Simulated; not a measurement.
**Habitual settings against a tight run: a (100) slab of In (cut from a parent of space group no. 139; 4 atoms in the cell)**

Self-consistent single point.

```yaml
crystal:
  lattice:
    - [3.25947, 0.00000, 0.00000]
    - [0.00000, 4.98580, 0.00000]
    - [0.00000, 0.00000, 18.88920]
  atoms:
    - { symbol: In, position: [0.99049, 0.99255, 0.45804] }
    - { symbol: In, position: [0.50038, 0.50035, 0.36985] }
    - { symbol: In, position: [0.00093, 0.00501, 0.62827] }
    - { symbol: In, position: [0.50820, 0.50210, 0.54384] }
```

Method: PBE, PAW files (plane waves).

Base settings: basis.ecutwfc = 420 eV; kpoints.mp_grid.grid = 7 5 1; hamiltonian.xc = pbe; hamiltonian.pseudopotentials = {kind: paw} (an earlier, softer set of the program's PAW files); scf.occupations.method = cold; scf.occupations.width = 0.1 eV.

Tight run (finer mesh or higher cutoff; not a proven limit): basis.ecutwfc: 420 eV → 590 eV; kpoints.mp_grid.grid: 7 5 1 → 10 7 1; scf.convergence.dr2_threshold: default (1e-07 eV) → 1e-09 eV. It gave Fermi level (on the code's own zero) 0.90 eV; pressure averaged over the cell with its vacuum -0.49 GPa; largest force (vector length) 0.266 eV/Å.

Quick runs, as changes from the base:
- A: the base itself
- B: basis.ecutwfc: 420 eV → 250 eV; kpoints.mp_grid.grid: 7 5 1 → 6 6 1; scf.occupations.method: cold → methfessel_paxton; scf.occupations.width: 0.1 eV → 0.5 eV
- C: basis.ecutwfc: 420 eV → 335 eV; kpoints.mp_grid.grid: 7 5 1 → 6 6 1; hamiltonian.xc: pbe → lda [LDA (PW92)]
- D: basis.ecutwfc: 420 eV → 295 eV; kpoints.mp_grid.grid: 7 5 1 → 4 4 1; hamiltonian.xc: pbe → lda [LDA (PW92)]
- E: basis.ecutwfc: 420 eV → 210 eV; kpoints.mp_grid.grid: 7 5 1 → 4 4 1; hamiltonian.xc: pbe → lda; scf.occupations.method: cold → gaussian; scf.occupations.width: 0.1 eV → 0.272 eV [LDA (PW92)]
- F: basis.ecutwfc: 420 eV → 335 eV; kpoints.mp_grid.grid: 7 5 1 → 2 2 1; scf.occupations.width: 0.1 eV → 0.272 eV

Energies are extrapolated to zero smearing width, which holds to low order in the width alone.

Dashes: energy of C, D, E, another energy zero.

† marks runs with another functional, U, potentials or spin treatment: their distance from the tight run is not a convergence error alone.

The count of work is k-points × plane waves × bands × iterations; it is no time. 

The starting cell comes from a database of computed structures (which also holds hypothetical and non-ambient phases and stackings), without a prior relaxation at this level. The slab is cut from that crystal, and its faces are unrelaxed. Its atoms were displaced at random.

| run | energy less tight (meV/atom) | largest miss in a force vector (eV/Å) | count of work / tight |
|---|---|---|---|
| A | 3.9 | 0.180 | 0.27 |
| B | 578.6 | 0.081 | 0.13 |
| C† | – | 0.319 | 0.19 |
| D† | – | 0.222 | 0.079 |
| E† | – | 0.163 | 0.047 |
| F | -125.4 | 0.479 | 0.047 |

Among the runs at the tight run's level, the energy misses run from 3.9 to 578.6 meV/atom.

Keys are those of the program.
